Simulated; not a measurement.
**GaSe (3×3) on WS2 (√13×√13), twisted by 226.1° (WS2 trigonal-prismatic (1H); layers strained to one cell)**

Method: PBE+D3(BJ) (plane waves to 420 eV, PAW). No spin–orbit coupling; with elements this heavy it can move edges by tenths of an eV. Its k-point mesh 3×3×1, Fermi–Dirac width 0.01 eV. A dipole correction is on.

The gap between facing atomic planes is 3.27 Å and the step of the vacuum level across the stack (top less bottom) is -0.01 eV. The in-plane strain of GaSe against the same sheet relaxed alone is +0.7 % and the interaction energy of the frozen layers is -20.9 meV/Å². The interaction energy without the D3 term at this geometry is +4.5 meV/Å², the PBE gap over the mesh and listed points off it is 1.64 eV and the valence and conduction edges under the vacuum level of the lower face is 5.47 and 3.83 eV. The valence and conduction offsets, upper less lower, from the shift of the potential inside the sheets comes out as -0.14 and -0.17 eV and the pair of offsets from the separate layers' vacuum levels is -0.11 and -0.14 eV. By these offsets the alignment is type II (staggered), but the stack's own valence edge, at Γ, is a hybrid state shared about equally by the two sheets.

```xyz
75
Lattice="11.3912 0.0000 0.0000 -5.6956 9.8651 0.0000 0.0000 0.0000 29.1400" Properties=species:S:1:pos:R:3 pbc="T T T"
S     -1.7472     7.0859     8.9543
S      0.4326     4.8090     8.9543
S      1.3146     7.8352     8.9543
S     -3.9426     9.3582     8.9547
S      2.6196     2.5245     8.9397
S      3.4930     5.5668     8.9397
S      4.3801     8.6004     8.9547
S      4.8237     0.2416     8.9397
S      5.6956     3.2884     8.9202
S      6.5721     6.3342     8.9397
S      7.8951     1.0064     8.9397
S      8.7701     4.0566     8.9397
S     -0.4375     1.7716     8.9547
W     -2.1875     8.8543    10.5291
W      0.0000     6.5767    10.5366
W      0.8827     9.6125    10.5202
W      1.3146     1.2625    10.5293
W      2.1877     4.2944    10.5202
W      3.0662     7.3324    10.5291
W      9.6406     0.5073    10.5293
W      4.3843     2.0206    10.5007
W      5.2534     5.0579    10.5007
W      6.1316     8.0954    10.5293
W      7.4492     2.7866    10.5007
W     -3.0704     5.8233    10.5202
W     -0.8787     3.5435    10.5291
S     -1.7577     7.0839    12.1087
S      0.4396     4.8009    12.1087
S      1.3181     7.8454    12.1087
S     -3.9399     9.3571    12.1079
S      2.6437     2.5221    12.0879
S      3.5073     5.5497    12.0883
S      4.3779     8.5986    12.1079
S      4.8314     0.2625    12.0883
S      5.6956     3.2884    12.0620
S      6.5580     6.3146    12.0879
S      7.8852     1.0284    12.0879
S      8.7482     4.0528    12.0883
S     -0.4379     1.7744    12.1079
Se     0.0000     0.0000    15.3903
Se    -1.8898     3.2731    15.4035
Se    -3.7828     6.5744    15.4037
Se     3.7795     0.0001    15.4035
Se     1.8934     3.3019    15.4037
Se     0.0000     6.5767    15.3809
Se     7.5850    -0.0112    15.4037
Se     5.6956     3.2884    15.4404
Se     3.8060     6.5919    15.4035
Ga    -3.8058     8.7666    16.5718
Ga     0.0064     2.1859    16.5718
Ga    -1.8855     5.4729    16.5631
Ga    -0.0132     8.7615    16.5631
Ga     3.7818     2.1911    16.5754
Ga     1.8987     5.4957    16.5631
Ga     3.7993     8.7777    16.5718
Ga     7.6028     2.1796    16.5754
Ga     5.7022     5.4944    16.5754
Ga    -3.8031     8.7669    19.0183
Ga     0.0048     2.1881    19.0183
Ga    -1.8919     5.4759    19.0110
Ga    -0.0074     8.7656    19.0110
Ga     3.7893     2.1906    19.0187
Ga     1.8993     5.4887    19.0110
Ga     3.7982     8.7752    19.0183
Ga     7.5995     2.1863    19.0187
Ga     5.6981     5.4882    19.0187
Se     0.0000     0.0000    20.1944
Se    -1.8944     3.2860    20.1847
Se    -3.7886     6.5734    20.1846
Se     3.7930    -0.0024    20.1847
Se     1.8972     3.2974    20.1846
Se     0.0000     6.5767    20.1846
Se     7.5870    -0.0057    20.1846
Se     5.6956     3.2884    20.1744
Se     3.7970     6.5815    20.1847
```
